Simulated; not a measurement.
```xyz
10
Lattice="16.5000 0.0000 0.0000 0.0000 16.0000 0.0000 0.0000 0.0000 3.9519" Properties=species:S:1:pos:R:3 pbc="T T T"
Ru     5.6624     8.1670     0.0000
Ru     7.1009     5.6756     0.0000
Ru     6.8465     7.1896     1.9759
Ru     6.8115    10.1574     0.0000
Ru     8.2500     8.0000     0.0000
Ru     8.2500     9.6207     1.9759
Ru     9.3991     5.6756     0.0000
Ru     9.6535     7.1896     1.9759
Ru     9.6885    10.1574     0.0000
Ru    10.8376     8.1670     0.0000
```

The numbers are results of PBE (plane waves to 420 eV, PAW), not measurements. Mesh 1×1×14. No spin polarisation, so a magnetic state wasn't tested. One-dimensional cell, images about 11 Å apart. A model structure. It keeps the symmetry and period of its start, so it need not be a minimum against all distortions. Buckling under compression is shut out by symmetry and the short period.

Q: Say what this body is, and give its properties.

A: Bare Ru wire along [0001], 10 atoms a period. An idealised model, cut from the bulk lattice.
| Item | Value |
|---|---|
| largest distance between nuclei across the axis | 5.18 Å |
| energy over the bulk Ru | +1771 meV/atom |
| PBE gap | none (under 0.01 eV) |
| crossings of the Fermi level between Γ and the zone edge (49 points) | 6, each for both spins (ideal conductance 6 × 2e²/h) |
| work function (PBE) | 4.13 eV |
| axial stiffness dF/dε | 105 nN |
